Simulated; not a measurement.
The parent structure is an 8-atom supercell of Ta in the bcc (W type) structure (space group Im-3m, No. 229; a = 3.320 Å) at its relaxed geometry.

The values are results of PBE, no spin-orbit coupling, earlier PAW set, not measurements.

One neutral defect a cell, atoms relaxed at fixed cell.

One change was made to it. Results:

The pressure rises by 4.7 GPa (-0.1 GPa → 4.6 GPa); the largest displacement of a host atom from its site in the perfect cell is 0.00 Å.

Which of these changes matches the shifts?
A) Mn on a Ta site, symmetric start
B) Li interstitial (started 1.75 Å from the nearest host atom)
C) Ta vacancy, symmetric start
D) Zr on a Ta site

D, Zr on a Ta site. For comparison, the pressure in the other runs: Mn on a Ta site, symmetric start gives -9.2 GPa; Li interstitial (started 1.75 Å from the nearest host atom) gives 17.1 GPa; Ta vacancy, symmetric start gives -7.5 GPa.

The magnetic state is the one reached from the starting moments; the real material's order can differ, and small cells can't hold many antiferromagnetic ones. In so small a cell the defect repeats every few ångströms: this is an ordered compound, not a dilute defect. Defects with a symmetric start kept the site's symmetry and may sit on a saddle; the others started slightly shaken. Spin-polarised in the final run: Mn on a Ta site; the other runs are not. An odd electron count without spin: ZrTa7, LiTa8 and the vacancy cell, Ta7. With Zr on a Ta site, the symmetry of this small cell holds every host atom in place, so the displacement of 0.00 Å doesn't show that a dilute Zr atom leaves its neighbours unmoved.
